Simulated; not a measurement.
# Carrier properties of LiF under load (space group Fm-3m)

Here is the system:

```
LiF
1.0
    0.00000     1.96494     1.96494
    1.96494     0.00000     1.96494
    1.96494     1.96494     0.00000
Li F
1 1
Direct
  0.00000   0.00000   0.00000
  0.50000   0.50000   0.50000
```

Computed with r2SCAN, rigid bands (plane waves, PAW, scalar-relativistic). Condition of this run: hydrostatic pressure of 4.8 GPa (compression positive) (the target of the relaxation). How the cell was made: cell and atoms relaxed with PBEsol, then loaded as said.

```yaml
band_gap: 10.78 eV
electron conductivity mass (300 K, dilute): 0.93 mₑ
hole conductivity mass (300 K, dilute): 3.4 mₑ
effective density of states N_c (300 K): 2.3e19 cm⁻³
effective density of states N_v (300 K): 2.1e21 cm⁻³
density_of_states_mass_electrons: 0.94 mₑ
density_of_states_mass_holes: 18.9 mₑ
Seebeck coefficient, n-type 1e19 cm⁻³, 300 K: -287 μV/K
best n-type power factor at 300 K for τ = 10 fs (best axis; densities from 1e16 to 1e21 cm⁻³ tried, whether or not they can be reached): 4.0 μW/(cm·K²) at 1e20 cm⁻³
Seebeck coefficient, p-type 1e19 cm⁻³, 300 K: 646 μV/K
```

Rigid bands; masses and Seebeck coefficients take one relaxation time τ for all states and one kind of carrier; polarons and phonon drag are left out. Spin-orbit coupling is left out. Geometry: cell and atoms relaxed with PBEsol.
